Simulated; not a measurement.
## Mg$_{2}$Si under load (space group I4/mmm): band-edge transport data

Given:

```
CELL_PARAMETERS angstrom
      0.00000     3.16106     3.22265
      3.16106     0.00000     3.22265
      3.16106     3.16106     0.00000
ATOMIC_POSITIONS crystal
  Mg 0.25000 0.25000 0.25000
  Mg 0.75000 0.75000 0.75000
  Si 0.00000 0.00000 0.00000
```

All values below come from r2SCAN with spin-orbit coupling, rigid bands (plane waves, PAW). Condition of this run: uniaxial stress zz = -2 GPa (compression positive) (the target of the relaxation). How the cell was made: cell and atoms relaxed with r2SCAN, then loaded as said.

```json
{
 "band_gap": "0.39 eV",
 "electron conductivity mass (300 K, dilute)": "0.33 (x), 0.33 (y), 0.25 (z) mₑ",
 "hole conductivity mass (300 K, dilute)": "0.36 (x), 0.36 (y), 0.44 (z) mₑ",
 "effective density of states N_c (300 K)": "9.0e18 cm⁻³",
 "effective density of states N_v (300 K)": "2.6e19 cm⁻³",
 "density_of_states_mass_electrons": "0.50 mₑ",
 "density_of_states_mass_holes": "1.02 mₑ",
 "Seebeck coefficient, n-type 1e19 cm⁻³, 300 K": "-223 μV/K",
 "Seebeck coefficient, p-type 1e19 cm⁻³, 300 K": "334 μV/K",
 "best p-type power factor at 300 K for τ = 10 fs (best axis; densities from 1e16 to 1e21 cm⁻³ tried, whether or not they can be reached)": "19.6 μW/(cm·K²) at 3e20 cm⁻³"
}
```

Rigid bands; masses and Seebeck coefficients take one relaxation time τ for all states and one kind of carrier; polarons and phonon drag are left out.
